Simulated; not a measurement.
Li: alloy series

The reference is Li in the bcc (W type) structure (space group Im-3m, No. 229).

```
CELL_PARAMETERS angstrom
     -1.71759     1.71759     1.71759
      1.71759    -1.71759     1.71759
      1.71759     1.71759    -1.71759
ATOMIC_POSITIONS crystal
  Li 0.00000 0.00000 0.00000
```

The other end (x = 1) is Na in the bcc (W type) structure (space group Im-3m, No. 229): 36.91 Å³/atom, gap zero.

Na replaces a fraction x of Li; each row is one arrangement (x, atoms in the cell, starting space group or random), fully relaxed.

Method: PBE (PAW, no SOC).

Notes on the quantities. mixing energy: to 0.01 eV only: unlike meshes or grids; deviation of the volume from the linear: Vegard-type) interpolation.

| case | shortest interatomic distance | mixing energy | deviation of the volume from the linear | density |
|---|---|---|---|---|
| base | 5.622 bohr | – | – | 0.57 g/cm³ |
| x(Na) = 0.25, 4 atoms, P2/m | … | +0.04 eV/atom | … | 0.75 g/cm³ |
| x(Na) = 0.333, 3 atoms, I4/mmm | 5.719 bohr | +0.04 eV/atom | -0.9 % | 0.80 g/cm³ |
| x(Na) = 0.5, 4 atoms, P2_1/m | 5.935 bohr | +0.05 eV/atom | -0.4 % | 0.87 g/cm³ |
| x(Na) = 0.75, 4 atoms, R-3m | 6.586 bohr | +0.04 eV/atom | -0.3 % | 0.96 g/cm³ |
| x(Na) = 0.75, 4 atoms, Immm | 6.342 bohr | +0.03 eV/atom | -0.1 % | 0.96 g/cm³ |

Complete the table.


- x(Na) = 0.25, 4 atoms, P2/m, shortest interatomic distance: 5.610 bohr
- x(Na) = 0.25, 4 atoms, P2/m, deviation of the volume from the linear: -0.5 %

These are small ordered cells, not random alloys; other orderings at the same x differ. No phonon test of stability was made. Under x(Na) = 0.333, 3 atoms, I4/mmm the cell changed shape so far that it is another structure.
